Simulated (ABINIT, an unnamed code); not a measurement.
An unnamed-code input for a relaxation of cell and atoms of AgBr (Fm-3m, 2 atoms in the cell) (DFT, PBE, plane waves, PAW files):

Unnamed-code input:
```yaml
# AgBr
crystal:
  lattice:
    - [0.00000000, 2.91964600, 2.91964600]
    - [2.91964600, 0.00000000, 2.91964600]
    - [2.91964600, 2.91964600, 0.00000000]
  atoms:
    - { symbol: Ag, position: [0.00000000, 0.00000000, 0.00000000] }
    - { symbol: Br, position: [0.50000000, 0.50000000, 0.50000000] }
kpoints:
  mp_grid: { grid: [8, 8, 8] }
hamiltonian:
  xc: pbe
  pseudopotentials: { paw: { folder: ./paw }, kind: paw }
scf:
  occupations: { method: fixed }
relax:
  cell: {}
output:
  forces: true
  eigenvalues: true
  stress: true
```

### Question
Write the same calculation as an input for ABINIT.

### Answer
This is the input that was run; spellings and numerical settings could be chosen otherwise.

```
# AgBr, JTH v2.0 PBE PAW
pp_dirpath "./"
pseudos "Ag.GGA_PBE-JTH.xml, Br.GGA_PBE-JTH.xml"
acell 4.1290029705 4.1290029705 4.1290029705 Angstrom
rprim
         0.0000000000    0.7071067812    0.7071067812
         0.7071067812    0.0000000000    0.7071067812
         0.7071067812    0.7071067812    0.0000000000
natom 2
ntypat 2
znucl 47 35
typat 1 2
xred
         0.0000000000    0.0000000000    0.0000000000
         0.5000000000    0.5000000000    0.5000000000
ecut 20 Ha
pawecutdg 40 Ha
pawxcdev 0
occopt 1
nband 12
kptopt 1
ngkpt 8 8 8
nshiftk 1
shiftk 0 0 0
nstep 100
tolvrs 1.0e-11
ionmov 3
ntime 40
tolmxf 5.0e-05
optcell 2
dilatmx 1.08
ecutsm 0.5
prtwf 0
prtden 0
enunit 2
```

Basis, cutoffs, solver keys and any potentials are the target program's own. This input uses DFT, PBE, plane waves, PAW (JTH v2.0 PBE PAW).

The starting cell comes from a database of computed structures (which also holds hypothetical and non-ambient phases and stackings), without a prior relaxation at this level. Its lattice was rescaled by a random factor within 2.5 % of one.
